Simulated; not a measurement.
Start of a relaxation of (GaP)2/(InP)14 zinc blende (110) superlattice on InP:

```yaml
crystal:
  lattice:
    - [4.21475, 0.00000, 0.00000]
    - [0.00000, 5.95575, 0.00000]
    - [0.00000, 0.00000, 33.17701]
  atoms:
    - { symbol: Ga, position: [0.00000, 0.00000, 0.00000] }
    - { symbol: P, position: [0.50000, 0.25000, 0.00000] }
    - { symbol: Ga, position: [0.50000, 0.50000, 0.05537] }
    - { symbol: P, position: [0.00000, 0.75000, 0.05537] }
    - { symbol: In, position: [0.00000, 0.00000, 0.11481] }
    - { symbol: P, position: [0.50000, 0.25000, 0.11481] }
    - { symbol: In, position: [0.50000, 0.50000, 0.17833] }
    - { symbol: P, position: [0.00000, 0.75000, 0.17833] }
    - { symbol: In, position: [0.00000, 0.00000, 0.24185] }
    - { symbol: P, position: [0.50000, 0.25000, 0.24185] }
    - { symbol: In, position: [0.50000, 0.50000, 0.30537] }
    - { symbol: P, position: [0.00000, 0.75000, 0.30537] }
    - { symbol: In, position: [0.00000, 0.00000, 0.36889] }
    - { symbol: P, position: [0.50000, 0.25000, 0.36889] }
    - { symbol: In, position: [0.50000, 0.50000, 0.43240] }
    - { symbol: P, position: [0.00000, 0.75000, 0.43240] }
    - { symbol: In, position: [0.00000, 0.00000, 0.49592] }
    - { symbol: P, position: [0.50000, 0.25000, 0.49592] }
    - { symbol: In, position: [0.50000, 0.50000, 0.55944] }
    - { symbol: P, position: [0.00000, 0.75000, 0.55944] }
    - { symbol: In, position: [0.00000, 0.00000, 0.62296] }
    - { symbol: P, position: [0.50000, 0.25000, 0.62296] }
    - { symbol: In, position: [0.50000, 0.50000, 0.68648] }
    - { symbol: P, position: [0.00000, 0.75000, 0.68648] }
    - { symbol: In, position: [0.00000, 0.00000, 0.75000] }
    - { symbol: P, position: [0.50000, 0.25000, 0.75000] }
    - { symbol: In, position: [0.50000, 0.50000, 0.81352] }
    - { symbol: P, position: [0.00000, 0.75000, 0.81352] }
    - { symbol: In, position: [0.00000, 0.00000, 0.87704] }
    - { symbol: P, position: [0.50000, 0.25000, 0.87704] }
    - { symbol: In, position: [0.50000, 0.50000, 0.94056] }
    - { symbol: P, position: [0.00000, 0.75000, 0.94056] }
```

Computed with PBE (plane waves to 420 eV, PAW). Spin–orbit coupling is left out. Its k-point mesh 6×4×1, Fermi–Dirac width 0.01 eV.

Held fixed: cell quantities a, b, angles; free forces relaxed under 0.02 eV/Å.

### Question
What does it relax into, and how much energy is released?

### Answer
The energy falls by 0.240 eV, and the end has space group Pmn2_1, which the start had and the run cannot lower.

```yaml
crystal:
  lattice:
    - [4.21475, 0.00000, 0.00000]
    - [0.00000, 5.95575, 0.00000]
    - [0.00000, 0.00000, 33.24871]
  atoms:
    - { symbol: Ga, position: [0.00000, 0.98775, 0.99971] }
    - { symbol: P, position: [0.50000, 0.21852, 0.00085] }
    - { symbol: Ga, position: [0.50000, 0.48775, 0.05565] }
    - { symbol: P, position: [0.00000, 0.71852, 0.05452] }
    - { symbol: In, position: [0.00000, 0.99718, 0.11500] }
    - { symbol: P, position: [0.50000, 0.25504, 0.11476] }
    - { symbol: In, position: [0.50000, 0.50221, 0.17879] }
    - { symbol: P, position: [0.00000, 0.75365, 0.17925] }
    - { symbol: In, position: [0.00000, 0.00343, 0.24257] }
    - { symbol: P, position: [0.50000, 0.25358, 0.24238] }
    - { symbol: In, position: [0.50000, 0.50359, 0.30580] }
    - { symbol: P, position: [0.00000, 0.75354, 0.30592] }
    - { symbol: In, position: [0.00000, 0.00360, 0.36928] }
    - { symbol: P, position: [0.50000, 0.25360, 0.36920] }
    - { symbol: In, position: [0.50000, 0.50358, 0.43259] }
    - { symbol: P, position: [0.00000, 0.75356, 0.43264] }
    - { symbol: In, position: [0.00000, 0.00359, 0.49601] }
    - { symbol: P, position: [0.50000, 0.25358, 0.49598] }
    - { symbol: In, position: [0.50000, 0.50359, 0.55935] }
    - { symbol: P, position: [0.00000, 0.75358, 0.55939] }
    - { symbol: In, position: [0.00000, 0.00358, 0.62277] }
    - { symbol: P, position: [0.50000, 0.25356, 0.62272] }
    - { symbol: In, position: [0.50000, 0.50360, 0.68609] }
    - { symbol: P, position: [0.00000, 0.75360, 0.68617] }
    - { symbol: In, position: [0.00000, 0.00359, 0.74957] }
    - { symbol: P, position: [0.50000, 0.25354, 0.74944] }
    - { symbol: In, position: [0.50000, 0.50343, 0.81280] }
    - { symbol: P, position: [0.00000, 0.75358, 0.81298] }
    - { symbol: In, position: [0.00000, 0.00221, 0.87658] }
    - { symbol: P, position: [0.50000, 0.25365, 0.87612] }
    - { symbol: In, position: [0.50000, 0.49718, 0.94037] }
    - { symbol: P, position: [0.00000, 0.75504, 0.94061] }
```
